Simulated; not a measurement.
```
Mg2Si
1.0
   -0.04052     3.13735     3.13735
    3.13735    -0.04052     3.13735
    3.13735     3.13735    -0.04052
Mg Si
2 1
Direct
  0.25062   0.25062   0.25062
  0.74938   0.74938   0.74938
  0.00000   0.00000   0.00000
```

The numbers are results of r2SCAN with spin-orbit coupling, rigid bands (plane waves, PAW), not measurements. Condition of this run: uniaxial stress along [111] of 2 GPa (compression positive) (the target of the relaxation). Geometry: cell and atoms relaxed with r2SCAN, then loaded as said.

### Question
Predict the hole conductivity mass at 300 K from the diagonal element of the conductivity along a cube axis (n e² τ/σ_xx, with x, y, z as in the cell above).

### Answer
0.38 mₑ, the same for x, y and z. The stressed crystal isn't isotropic, though: holes are lighter along [111] than across it.

### Question
Predict the electron conductivity mass at 300 K, again from σ_xx.

### Answer
0.27 mₑ, the same for x, y and z. Electrons are heavier along [111] than across it.

### Question
And the band gap?

### Answer
0.34 eV at this level; semilocal functionals usually fall short of the measured gap.

Rigid bands, one relaxation time for all states, no polarons.
